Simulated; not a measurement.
Hypothetical R-3m PdI2: thickness series

Take PdI2 in the CdCl2 type structure (space group R-3m, No. 166; ferromagnetic; a hypothetical phase, not in the database extracts checked; layered, stacked along the Cartesian z axis) as the base.

Space group R-3m, hexagonal axes (No. 166); a = b = 4.067 Å, c = 19.735 Å, α = β = 90.00°, γ = 120.00°

```csv
atom,site,symmetry,x,y,z
Pd,3a,-3m,0.0000,0.0000,0.0000
I,6c,3m,0.0000,0.0000,0.2538
```
(The calculation used a cell of 3 atoms; values per cell refer to that cell.)

Free-standing slabs (3 atom(s) a layer) normal to the stacking axis with 15 Å of vacuum; in-plane cell relaxed.

The values are results of r2SCAN+rVV10 (plane waves to 500 eV, PAW, scalar-relativistic without spin-orbit coupling), not measurements.

Computed cases, in order: 1 layer; 2 layers; 3 layers; 4 layers.

Q: Between which two neighbouring cases does the band gap open or close?

A: Between 2 layers (0.08 eV) and 3 layers (zero). The whole series: 1 layer: 0.25 eV; 2 layers: 0.08 eV; 3 layers: zero; 4 layers: zero.

Other magnetic orders, which the real material may have, were not ruled out. With I present, leaving out spin-orbit coupling can change the band edges. Whether these cells are dynamically stable was not tested. A gap here joins edges of opposite spin (a spin-flip gap). The zero or small gap of PdI2 can change with the level of theory.

The program is a quantum-chemistry and plane-wave code.
